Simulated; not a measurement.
# Zone-centre phonon calculation of HfBe3 (P6_3/mmc, 8 atoms in the cell) at several settings

```
HfBe3
1.0
    5.32125     0.00000     0.00000
   -2.66063     4.60834     0.00000
    0.00000     0.00000     4.26806
Be Hf
6 2
Direct
  0.83920   0.67840   0.25000
  0.16080   0.83920   0.75000
  0.32160   0.16080   0.25000
  0.16080   0.32160   0.75000
  0.83920   0.16080   0.25000
  0.67840   0.83920   0.75000
  0.33333   0.66667   0.25000
  0.66667   0.33333   0.75000
```

Base: PBE. Its settings: basis.ecutwfc = 420 eV; kpoints.mp_grid.grid = 6 6 6; hamiltonian.xc = pbe; hamiltonian.pseudopotentials = {kind: paw}, with the files named one by one; scf.occupations.method = methfessel_paxton; scf.occupations.width = 0.1 eV. Starting volume 13.08 Å³ per atom.

Each line gives the change from the base single point and the result:

- kpoints.mp_grid.grid: 6 6 6 → 3 3 3; phonons.method: default → dfpt: zone-centre frequencies (cm⁻¹; negative means imaginary) -122, -122, 0, 0, 0, 82, 308, 308, 313, 313, 327, 327, 344, 344, 361, 366, 383, 398, 410, 410, 415, 415, 438, 476.
- scf.convergence.dr2_threshold: default (1e-07 eV) → 0.0001 eV; phonons.method: default → dfpt: zone-centre frequencies (cm⁻¹; negative means imaginary) 0, 0, 0, 65, 65, 84, 302, 302, 310, 310, 339, 339, 342, 352, 352, 362, 388, 388, 397, 421, 421, 429, 429, 482.

The starting cell was generated: these elements placed on a structure prototype, without a prior relaxation; it need not be a known phase or ordering of this composition. In the base run, with a pressure of about -9 GPa the cell is away from its equilibrium volume at this level.

Frequencies belong to this unrelaxed cell. It is a metal, so no LO-TO splitting is expected. The two phonon runs differ in both k-mesh and SCF threshold. The imaginary pair appears only on the coarse 3 3 3 mesh, which is too sparse to show an instability; the 6 6 6 run has no imaginary mode.

Left out of this page: 1 run of the series outside the window shown, repeating another row's setting, or not comparable.

Keys are those of the program.
